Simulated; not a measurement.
rock salt CdO, (110) cell, strained to YN (held in plane at the lattice of YN): strain +2.90 and +2.90 % in plane, -2.71 % along the normal after relaxing.

```
CELL_PARAMETERS angstrom
      3.46918     0.00000     0.00000
      0.00000     4.90586     0.00000
      0.00000     0.00000     3.27998
ATOMIC_POSITIONS crystal
  Cd 0.00000 0.00000 0.00000
  O  0.00000 0.50000 0.00000
  Cd 0.50000 0.50000 0.50000
  O  0.50000 0.00000 0.50000
```

Values marked by level come from PBE (plane waves to 420 eV, PAW); HSE06 (plane waves to 420 eV, PAW). Geometries and values that name no level are of the first. No spin–orbit coupling; PBE gaps are too small against experiment. Its k-point mesh 9×6×9, Fermi–Dirac width 0.01 eV. HSE06 ran on meshes of its own (6×4×6); its edges and gaps are taken over the mesh and over extra points off it, mostly where PBE has its edges.

All levels ran on one geometry.

| level | mesh | gap (eV) | valence edge over the mean potential (eV) | conduction edge (eV) |
|---|---|---|---|---|
| PBE | 9×6×9 | closed, bands overlapping by 0.6 | – | – |
| HSE06 | 6×4×6 | 0.62 | 1.97 | 2.59 |
